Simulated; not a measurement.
free sheet of monolayer 1T PtS2: Pt16S32, 3 atomic planes, area 177 Å², cell height 15.5 Å with vacuum; both faces free, started from the relaxed sheet, in-plane cell fixed at 1.000 times the relaxed lattice. These are PBE (plane waves, PAW) values and carry that method's errors. Mean temperature 533 K, 6.4 ps sampled after 2.9 ps of Langevin dynamics; k-points: Γ only; no spin polarisation or spin-orbit coupling.

A denser in-plane k-mesh moves the forces of one frame by 0.03 eV/Å rms. Bonds are counted up to Pt-S 2.81 Å; heights count from the centre of mass. The motion along the normal holds for this small cell (4 × 4 unit cells): a wider free sheet also has longer ripples, which add to it.

| plane (from the bottom) | atoms | start height (Å) | mean height (Å) | spread of site heights (Å) | rms motion, normal (Å) | rms motion, in plane (Å) | in-plane shift from the start (Å) | coordination |
|---|---|---|---|---|---|---|---|---|
| 1 | S16 | -1.23 | -1.24 | 0.00 | 0.11 | 0.09 | 0.00 | 3.0 |
| 2 | Pt16 | 0.00 | 0.00 | 0.00 | (withheld) | (withheld) | 0.00 | 6.0 |
| 3 | S16 | 1.23 | 1.24 | 0.00 | 0.11 | 0.09 | 0.00 | 3.0 |

Complete the blanks.


- 2, rms motion, normal (Å): 0.10
- 2, rms motion, in plane (Å): 0.06
